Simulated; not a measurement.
## Response to strain in Se

Base system: Se (space group P3_121, No. 152; made of chains).

```
Se
1.0
    4.53455     0.00000     0.00000
   -2.26727     3.92703     0.00000
    0.00000     0.00000     5.04146
Se
3
Direct
  0.21814   0.00000   0.83333
  0.00000   0.21814   0.16667
  0.78186   0.78186   0.50000
```

Cartesian axes are those of the cell as printed.

Strains are applied to the cell and any free atomic positions relax; under biaxial strain the out-of-plane vector relaxes too.

All numbers come from Kohn–Sham DFT with the PBE functional, run with PAW and 420 eV plane waves, no spin-orbit coupling.

Notes on the quantities. energy relative to the base: free energy F.

| case | electron mass | shortest interatomic distance | energy relative to the base | band gap |
|---|---|---|---|---|
| base | 0.16 mₑ along c, 0.37 mₑ across (at H) | 2.400 Å | 0 meV/atom | 1.04 eV |
| biaxial strain −0.64 %, plane normal [001], relaxed out of plane | 0.16 mₑ out of plane, 0.35 mₑ in plane (at H) | 2.402 Å | – | 1.01 eV |
| tensor shear ε_yz = −0.36 % | 0.16 mₑ along z, 0.37 mₑ across (at H) | 2.400 Å | +0.1 meV/atom | 1.03 eV |
| tensor shear ε_xy = −3.02 % | – | 2.396 Å | +0.8 meV/atom | 1.25 eV |
| tensor shear ε_yz = +1.90 % | 0.40 mₑ along x, 0.36 mₑ along y, 0.16 mₑ along z (off the base's special points) | 2.399 Å | +1.5 meV/atom | 0.94 eV |

Masses are band curvatures over ±0.01 Å⁻¹ around the edge. No phonon test of stability was made. No dispersion term is included, though the crystal is made of layers, chains or molecules, so its spacings can come out too wide. k-point labels follow each cell's own Brillouin zone.
